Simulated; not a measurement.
Take KNbO3 (space group P4mm, No. 99; a = 3.9927 Å, c = 4.2227 Å) as the base.

All numbers come from PBE/PAW, scalar-relativistic without spin-orbit coupling.

One change was made to it. Results:

| quantity | base | after |
|---|---|---|
| density | 4.44 g/cm³ | 4.54 g/cm³ |
| shortest interatomic distance | 1.834 Å | 1.847 Å |
| c/a ratio | 1.058 | 1.039 |

Q: Which of these changes matches the shifts?
(A) pressure 45 GPa
(B) pressure 30 GPa
(C) pressure 1.8 GPa
(D) pressure 60 GPa
(E) pressure 18 GPa

A: C, pressure 1.8 GPa. For comparison, the density in the other runs: pressure 60 GPa gives 5.70 g/cm³; pressure 30 GPa gives 5.21 g/cm³; pressure 45 GPa gives 5.46 g/cm³; pressure 18 GPa gives 4.98 g/cm³.

Load acts through the strain it causes; cell and atoms are relaxed under it. Whether these cells are dynamically stable was not tested. No other phases were tried under pressure. This is not the structure that KNbO3 has at room temperature and ambient pressure.
